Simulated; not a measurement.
An input for (Al,Mg,Zr)N alloy cell Al14MgZrN16 (wurtzite start):

Input:
```yaml
crystal:
  lattice:
    - [0.000000065, -5.508948385, -5.053989666]
    - [0.000000043, 5.498199386, -5.042376376]
    - [6.362176707, 0.005374487, 5.048182953]
  atoms:
    - { symbol: Al, position: [0.667098541, 0.335600592, 0.500289456] }
    - { symbol: Al, position: [0.292235722, 0.459420187, 0.256937706] }
    - { symbol: Al, position: [0.804948314, 0.962702513, 0.255751642] }
    - { symbol: Mg, position: [0.41963141, 0.095691812, 0.000000021] }
    - { symbol: Al, position: [0.549196778, 0.706950994, 0.744248478] }
    - { symbol: Al, position: [0.035298112, 0.202482599, 0.743062411] }
    - { symbol: Al, position: [0.166809124, 0.835311171, 0.499710553] }
    - { symbol: Al, position: [0.911109896, 0.579955781, 0.000000074] }
    - { symbol: Al, position: [0.204571682, 0.044826106, 0.252909776] }
    - { symbol: Al, position: [0.831106427, 0.161320003, 0.999999935] }
    - { symbol: Zr, position: [0.342613952, 0.674698906, 1.00000002] }
    - { symbol: Al, position: [0.951661876, 0.791916345, 0.747090258] }
    - { symbol: Al, position: [0.079592204, 0.414539521, 0.4941602] }
    - { symbol: Al, position: [0.585431908, 0.920379317, 0.505839748] }
    - { symbol: Al, position: [0.715606589, 0.543118974, 0.259761047] }
    - { symbol: Al, position: [0.455845504, 0.283357781, 0.740238785] }
    - { symbol: N, position: [0.47725337, 0.139731435, 0.494902375] }
    - { symbol: N, position: [0.096127926, 0.267211253, 0.249119279] }
    - { symbol: N, position: [0.62905544, 0.780650886, 0.275472862] }
    - { symbol: N, position: [0.204133707, 0.898572871, -0.000000107] }
    - { symbol: N, position: [0.353582574, 0.505178073, 0.724527012] }
    - { symbol: N, position: [0.847008791, 0.01809196, 0.750880751] }
    - { symbol: N, position: [0.982351126, 0.644829067, 0.505097619] }
    - { symbol: N, position: [0.719686905, 0.388029666, 0.000000044] }
    - { symbol: N, position: [0.52537279, 0.375538789, 0.27213094] }
    - { symbol: N, position: [0.131985695, 0.463961576, 0.999999912] }
    - { symbol: N, position: [0.651488126, 0.959052252, 0.999999965] }
    - { symbol: N, position: [0.253241827, 0.103407774, 0.727869117] }
    - { symbol: N, position: [0.392573313, 0.730217992, 0.50023956] }
    - { symbol: N, position: [0.892333735, 0.22997853, 0.499760469] }
    - { symbol: N, position: [0.019791921, 0.845906165, 0.248537249] }
    - { symbol: N, position: [0.771254684, 0.597369001, 0.751462811] }
basis:
  ecutwfc: 420
  ecutrho_ratio: 4
  xc_grid: 2
kpoints:
  mp_grid: { grid: [4, 4, 4] }
  band_path: { path: [VBM, CBM], npoints: 4 }
hamiltonian:
  xc: pbe
  dispersion: none
  pseudopotentials: { kind: paw }
scf:
  n_extra_bands: 14
  occupations: { method: fermi_dirac, width: 0.01 }
output:
  forces: true
  stress: true
  eigenstates:
    kpoints:
      - [0.0, 0.0, 0.0]
      - [-0.5, -0.5, 0.0]
      - [-0.5, -0.5, -0.5]
      - [0.0, 0.0, -0.5]
    e_range: [-4.0, 6.0]
    localisation: true
relax:
  f_tol: 0.03
  max_steps: 90
  cell: { stress_tol: 0.15 }
```

Level of theory: PBE (plane waves to 420 eV, PAW). Spin–orbit coupling is left out. Its k-point mesh 4×4×4, Fermi–Dirac width 0.01 eV.

### Question
What does the end of the output print (band table and long remarks left out, numbers rounded to eight decimals)?

### Answer
```
SCF converged after 4 iterations
Free energy (F): -19819.095275 eV
Harris-Foulkes:  -19819.095275 eV  (|F-HF|=2.44e-10)
Internal energy: -19819.095275 eV  (E = F + TS)
E sigma→0 (E₀):  -19819.095275 eV
Fermi energy:    9.126507 eV
--- Per-component energies (eV) ---
  E_band       = -236.694092
  E_kinetic    = 2893.388449
  E_local      = -6342.074552  (includes V_loc(G=0)·N_el)
  E_nonlocal   = 1036.689801
  E_hartree    = 2266.534670
  E_xc         = -1735.720014
  E_vxc        = -1891.552139  (∫ρ·V_xc dr)
  E_paw        = -11828.649366  (= ΣΔE_a)
  E_vpaw       = -466.216650  (= ΣTr[D̂ρ^β])
  E_aug_tail   = 0.001578  (compensation charges beyond the density's cutoff)
  E_ewald      = -6109.265840
  E_smearing   = 0.000000  (= −TS)
  E_closure    = 0.000000  (closes the sum)
  Σ components = -19819.095275   (vs F -19819.095275, Δ=0.00e0)
--- Forces (eV/Å), atoms counted from 1 ---
  atom   1  Al    -0.00015790    -0.00071779    -0.00162857
  atom   2  Al     0.00204068    -0.00229874     0.00134789
  atom   3  Al    -0.00278898     0.00187232    -0.00461095
  atom   4  Mg     0.00000000    -0.00213933    -0.00095016
  atom   5  Al     0.00278898     0.00187232    -0.00461095
  atom   6  Al    -0.00204068    -0.00229874     0.00134789
  atom   7  Al     0.00015790    -0.00071779    -0.00162857
  atom   8  Al    0.00000000     0.00155427    -0.00046525
  atom   9  Al    -0.00305475     0.00089598    -0.00097163
  atom  10  Al     0.00000000    -0.00183672     0.00249306
  atom  11  Zr    0.00000000     0.00261144    -0.00384928
  atom  12  Al     0.00305475     0.00089598    -0.00097163
  atom  13  Al     0.00074763    -0.00205072    -0.00029116
  atom  14  Al    -0.00074763    -0.00205072    -0.00029116
  atom  15  Al     0.00079592     0.00180143     0.00384284
  atom  16  Al    -0.00079592     0.00180143     0.00384284
  atom  17  N      0.00116481    -0.00116711     0.00001688
  atom  18  N     -0.00063381     0.00161504    -0.00006907
  atom  19  N      0.00247126    -0.00051502     0.00498862
  atom  20  N     0.00000000    -0.00052734     0.00606735
  atom  21  N     -0.00247126    -0.00051502     0.00498862
  atom  22  N      0.00063381     0.00161504    -0.00006907
  atom  23  N     -0.00116481    -0.00116711     0.00001688
  atom  24  N      0.00000000     0.00094250    -0.00652035
  atom  25  N     -0.00061730     0.00094336    -0.00263297
  atom  26  N     0.00000000     0.00092989     0.00151776
  atom  27  N      0.00000000    -0.00232622     0.00264432
  atom  28  N      0.00061730     0.00094336    -0.00263297
  atom  29  N     -0.00303581     0.00142066    -0.00157794
  atom  30  N      0.00303581     0.00142066    -0.00157794
  atom  31  N      0.00172943    -0.00140084     0.00112198
  atom  32  N     -0.00172943    -0.00140084     0.00112198
  max |Σ_I F_I| component: 9.29e-6 eV/Å
--- Stress (GPa, compression-positive) ---
        0.016566       0.000000       0.000000
        0.000000       0.003172       0.001791
        0.000000       0.001793      -0.014315
  P = ⅓ Tr σ = 0.0018 GPa (0.018 kbar)
--- Relaxed structure (4 steps of the walk, 4 accepted, 1 SCFs on fresh bases) ---
  F+E_penalty+E_count = -19819.09527494 eV   max|allowed force component| = 6.521e-3 eV/Å   (the final SCF, on the basis selected at the relaxed cell)
  cell:  # Å, volume = 353.5103 Å³
    - [0.0, -5.51105969, -5.04828972]
    - [0.0, 5.49791291, -5.03408038]
    - [6.36976406, 0.00657339, 5.04118505]
  atoms:
    - { symbol: Al, position: [0.66649386, 0.33497923, 0.49897032] }
    - { symbol: Al, position: [0.29306784, 0.45907532, 0.25695761] }
    - { symbol: Al, position: [0.80464865, 0.96394216, 0.25555870] }
    - { symbol: Mg, position: [0.42154171, 0.09856648, 0.0] }
    - { symbol: Al, position: [0.54908994, 0.70838346, 0.74444130] }
    - { symbol: Al, position: [0.03611023, 0.20211771, 0.74304239] }
    - { symbol: Al, position: [0.16752354, 0.83600891, 0.50102968] }
    - { symbol: Al, position: [0.91147905, 0.58180809, 0.0] }
    - { symbol: Al, position: [0.20513550, 0.04403384, 0.25266917] }
    - { symbol: Al, position: [0.83097180, 0.16178862, 1.00000000] }
    - { symbol: Zr, position: [0.34324892, 0.67463740, 1.00000000] }
    - { symbol: Al, position: [0.95246633, 0.79136468, 0.74733083] }
    - { symbol: Al, position: [0.07989215, 0.41450885, 0.49405522] }
    - { symbol: Al, position: [0.58583694, 0.92045364, 0.50594478] }
    - { symbol: Al, position: [0.71578108, 0.54304549, 0.25988744] }
    - { symbol: Al, position: [0.45589364, 0.28315805, 0.74011256] }
    - { symbol: N, position: [0.47629589, 0.13882970, 0.49451206] }
    - { symbol: N, position: [0.09646862, 0.26650756, 0.24917457] }
    - { symbol: N, position: [0.62470025, 0.77872089, 0.27195734] }
    - { symbol: N, position: [0.20676519, 0.89660986, 0.0] }
    - { symbol: N, position: [0.35274291, 0.50676356, 0.72804266] }
    - { symbol: N, position: [0.84729405, 0.01733299, 0.75082543] }
    - { symbol: N, position: [0.98178383, 0.64431764, 0.50548794] }
    - { symbol: N, position: [0.71895029, 0.38817678, 0.0] }
    - { symbol: N, position: [0.52445119, 0.37397362, 0.27064071] }
    - { symbol: N, position: [0.13445599, 0.46657334, 1.0] }
    - { symbol: N, position: [0.65101962, 0.96002069, 1.0] }
    - { symbol: N, position: [0.25381048, 0.10333291, 0.72935929] }
    - { symbol: N, position: [0.39186817, 0.72944715, 0.50033008] }
    - { symbol: N, position: [0.89153809, 0.22911707, 0.49966992] }
    - { symbol: N, position: [0.01923374, 0.84609873, 0.24979325] }
    - { symbol: N, position: [0.76944049, 0.59630547, 0.75020675] }
```

Cost: very roughly 7 core-minutes.
